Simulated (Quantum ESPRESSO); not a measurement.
Density of states of ZnS (P6_3mc, 12 atoms in the cell).

```xyz
12
Lattice="3.7364 0.0000 0.0000 -1.8682 3.2358 0.0000 0.0000 0.0000 18.3276" Properties=species:S:1:pos:R:3 pbc="T T T"
Zn     0.0000     2.1572    15.2716
Zn     1.8682     1.0786     6.1078
Zn     1.8682     1.0786    12.2219
Zn     0.0000     2.1572     3.0581
Zn     0.0000     0.0000     9.1627
Zn     0.0000     0.0000    18.3265
S      0.0000     2.1572    17.5600
S      1.8682     1.0786     8.3962
S      1.8682     1.0786    14.5101
S      0.0000     2.1572     5.3463
S      0.0000     0.0000    11.4568
S      0.0000     0.0000     2.2930
```

Method of the run: PBE, GBRV 1.5 ultrasoft (PBE) pseudopotentials (plane waves; Quantum ESPRESSO).

SCF settings: ecutwfc = 50 Ry; ecutrho = 250 Ry; occupations = fixed; potentials = {Zn: zn_pbe_v1.uspp.F.UPF, S: s_pbe_v1.4.uspp.F.UPF}; K_POINTS = automatic 4 4 1 0 0 0; nbnd = 84; conv_thr = 1e-10 Ry. Keys of the DOS step: nscf.calculation = nscf; nscf.verbosity = high; nscf.occupations = tetrahedra_opt; nscf.nbnd = 90; nscf.startingwfc = random; nscf.diago_thr_init = 1e-06; nscf.diagonalization = cg; nscf.K_POINTS = automatic 8 8 2 0 0 0; dos.x.fildos = dos.dat; dos.x.Emin = -15 eV; dos.x.Emax = 30 eV; dos.x.DeltaE = 0.05 eV; dos.x.ngauss = -99; dos.x.degauss = 0.01 Ry.

The starting cell comes from a database of computed structures (which also holds hypothetical and non-ambient phases and stackings), without a prior relaxation at this level. Its lattice was rescaled by a random factor within 2.5 % of one.

Total DOS (both spins), as means of the tabulated values in each energy bin; the zero is the program's Fermi level, which lies inside the gap and above the highest filled level, and the curve is cut to this window. The broadening (degauss) smears the band edges, so the small values next to the empty range are tails that reach into the gap:

```
E (eV) | states/eV/cell
    -7.80 | ### 5.17
    -7.40 | ################### 37.1
    -7.00 | ############################## 59.1
    -6.60 | ################### 37.5
    -6.20 | ##### 10.1
    -5.80 | #### 7.30
    -5.40 | ### 6.83
    -5.00 | ## 4.61
    -4.60 | ## 3.36
    -4.20 | ## 4.87
    -3.80 | ### 6.84
    -3.40 | #### 8.27
    -3.00 | ##### 9.47
    -2.60 | ##### 9.77
    -2.20 | ##### 10.2
    -1.80 | #### 8.70
    -1.40 | ### 5.35
    -1.00 | # 2.14
    -0.60 |  0.47
    -0.20 |  0.05
     0.20 |  0.00
     0.60 |  0.00
     1.00 |  0.00
     1.40 |  0.02
     1.80 |  0.06
     2.20 |  0.31
     2.60 | # 1.80
     3.00 | ## 4.10
     3.40 | #### 7.40
     3.80 | #### 8.60
     4.20 | #### 8.11
```

The gap between the computed levels on the 8 8 2 mesh of the DOS step, without broadening, is 2.42 eV.
